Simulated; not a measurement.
Data:

```
CdGa2Se4
1.0
   -2.97807     2.93405     5.48938
    2.97807    -2.93405     5.48938
    2.97807     2.93405    -5.48938
Se Ga Cd
4 2 1
Direct
  0.40006   0.40710   0.53265
  0.59153   0.12772   0.99345
  0.87446   0.86741   0.46735
  0.13427   0.59809   0.00655
  0.74986   0.24986   0.50000
  0.50074   0.50074   0.00000
  0.99907   0.99907   0.00000
```

No spin polarisation.

All numbers come from PBE (PAW; 420 eV plane waves; no spin-orbit coupling). Settings: 8×8×8 k-points, 0.05 eV Fermi–Dirac smearing.

Task: Predict the band gap, electron mass and pressure.

Result: The band gap comes out as 1.29 eV, the electron mass is 0.17 mₑ along z, 0.13 mₑ across (at Γ) and the pressure (mean of the normal stresses, compression positive) is -4.5 kbar.

The cells carry an imposed strain or load. Effective masses come from finite differences of ±0.01 Å⁻¹. No phonon test of stability was made. The cell was made from CdGa2Se4 (space group I-4, No. 82) by this change: uniaxial strain ε_xx = +1.50 %.
